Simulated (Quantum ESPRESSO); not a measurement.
**A series of runs on BaScO₃ (Pm-3m, 5 atoms in the cell)**

```
BaScO3
1.0
    4.21970     0.00000     0.00000
    0.00000     4.21970     0.00000
    0.00000     0.00000     4.21970
Ba Sc O
1 1 3
Direct
  0.00000   0.00000   0.00000
  0.50000   0.50000   0.50000
  0.50000   0.50000   0.00000
  0.50000   0.00000   0.50000
  0.00000   0.50000   0.50000
```

Base run A: PBEsol, PseudoDojo standard norm-conserving (PBESOL) pseudopotentials (Quantum ESPRESSO), self-consistent single point.

Its settings: ecutwfc = 85 Ry; occupations = smearing; smearing = marzari-vanderbilt; degauss = 0.0147 Ry; potentials = {Ba: Ba.upf, Sc: Sc.upf, O: O.upf}; K_POINTS = automatic 8 8 8 0 0 0; conv_thr = 1e-11 Ry.

All runs are without spin polarisation. With 39 electrons in the cell and formal charges that leave a hole in the O 2p band, this state is metallic, and a magnetic one, which was not tried, may lie lower.

The starting cell comes from a database of computed structures (which also holds hypothetical and non-ambient phases and stackings), without a prior relaxation at this level. In the base run, with a pressure of about -6 GPa the cell is away from its equilibrium volume at this level.

ΔF is the free energy per atom less that of run A. The k-mesh is the same in all runs. At the smallest widths it is too coarse to resolve the Fermi surface of a metal, so the flat ΔF there does not show convergence.

| run | degauss | ΔF (meV/atom) | pressure (GPa) | TS (meV/atom) |
|---|---|---|---|---|
| A | 0.0147 Ry | 0.00 | -6.44 | -5.0 |
| B | 0.000146997 Ry | -3.9 | -6.35 | 0.0 |
| C | 0.000734986 Ry | -3.9 | -6.34 | 0.0 |
| D | 0.0018375 Ry | -3.9 | -6.35 | 0.0 |
| E | 0.0036749 Ry | -3.9 | -6.37 | -0.2 |
| F | 0.0073499 Ry | -2.8 | -6.45 | -3.1 |
| G | 0.011025 Ry | -1.28 | -6.44 | -4.1 |
| H | 0.02205 Ry | 2.9 | -6.50 | -10.1 |
| I | 0.036749 Ry | 10.5 | -6.58 | -20.7 |

Run D against A: The free energy goes down by 3.9 meV/atom and the pressure hardly changes (-6.44 to -6.35 GPa).

Run F against A: The free energy drops by 2.8 meV/atom and the pressure hardly changes (-6.44 to -6.45 GPa).

Run I against A: The free energy rises by 10.5 meV/atom and the pressure goes from -6.44 to -6.58 GPa.

Left out of this page: 1 run of the series unsound by tests on forces, stress, charge or solver warnings.
